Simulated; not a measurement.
The parent structure is HfO$_{2}$ in the fluorite structure (space group Fm-3m, No. 225; a = 5.0976 Å).

(Cell as relaxed with PBE.)

Levels (PAW): PBE (420 eV, no spin-orbit coupling); r2SCAN (500 eV, scalar-relativistic without spin-orbit coupling).

Each level relaxes its own structure.

| base | PBE | r2SCAN |
|---|---|---|
| volume per atom | 11.04 Å³ | 10.79 Å³ |
| lattice parameter a | 5.098 Å | 5.058 Å |
| band gap | 3.75 eV | 4.30 eV |

The change: Zr replaces 66.7 % of the Hf, ordered in a cell of 9 atoms (starting symmetry Immm) and fully relaxed.

```json
[
 {"quantity": "band gap", "PBE": "3.39 eV", "r2SCAN": "?"},
 {"quantity": "deviation of the volume from the linear (Vegard-type) interpolation", "PBE": "0.0 %", "r2SCAN": "?"},
 {"quantity": "gap character (in this cell's own zone, which can be folded)", "PBE": "indirect, R → Γ", "r2SCAN": "?"},
 {"quantity": "shortest interatomic distance", "PBE": "2.206 Å", "r2SCAN": "?"}
]
```

Task: What does r2SCAN give?

Result: 
- band gap, r2SCAN: 3.95 eV
- deviation of the volume from the linear (Vegard-type) interpolation, r2SCAN: 0.0 %
- gap character (in this cell's own zone, which can be folded), r2SCAN: indirect, R → Γ
- shortest interatomic distance, r2SCAN: 2.191 Å

PBE's band gap lies 0.56 eV below r2SCAN's; PBE's shortest interatomic distance lies 0.0156 Å above r2SCAN's (0.7 %); the two agree on the deviation of the volume from the linear and gap character. Neither level is exact; r2SCAN is the comparison here, not a measurement.

These are small ordered cells, not random alloys; other orderings at the same x differ. With Hf present, leaving out spin-orbit coupling can change the band edges. Whether these cells are dynamically stable was not tested. This is not the structure that HfO2 has at room temperature and ambient pressure. This is not the structure that ZrO2 has at room temperature and ambient pressure. Labels are those of the standard path for the cell's own space group.
